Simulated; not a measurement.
## Migration barriers: interstitial F in spinel MgAl2O4, charge state -1

System: interstitial F in spinel MgAl2O4 (charge state -1). The numbers are results of PBE, PAW (plane waves to 420 eV), not measurements.

56-site cell at the relaxed PBE lattice, the Γ point alone, smearing 0.01 eV, spin-restricted, no finite-size correction. Static, classical nuclei. The charge state is imposed; whether it is stable for some Fermi level was not computed. Sites that were not tried may lie lower.

Barriers: single points on a 2×2×2 k-point mesh shifted by half a step at the bands' geometries.

```
Route                                      Start site over the lowest site run (eV)  Hop (Å)  Forward barrier (eV)  Backward barrier (eV)                                     Neighbours at the start                                                 Neighbours at the saddle                        Saddle order  Forward, on the band's own sampling (eV)
-----------------------------------------  ----------------------------------------  -------  --------------------  ---------------------  ----------------------------------------------------------  -----------------------------------------------------------------------  ----------------------------------  ----------------------------------------
a concerted move, in which F travels most                                      0.00     1.05                  0.47                   0.06                                 2 Mg at 1.79; 6 O at 2.29 Å  Al at 2.10; Mg at 1.87, Mg at 1.90; O at 2.11, O at 2.15, 2 O at 2.37 Å                         not checked                                      0.43
a concerted move, in which F travels most                                      0.41     1.67                  0.18                   0.18  Al at 1.88; Mg at 1.90, Mg at 2.07; O at 2.12, O at 2.17 Å                                      Al at 1.73; Mg at 1.85; O at 2.14 Å  not checked, on a symmetry element                                      0.17
```

Paths come from CI-NEB runs. Of the routes that converged and passed our checks, the lowest saddle point lies 0.47 eV above the lowest of the sites run (a concerted move, in which F travels most); other sites, such as split forms, and other routes may lie lower. A band can be held on a symmetry element, so unchecked saddle points there may be too high.
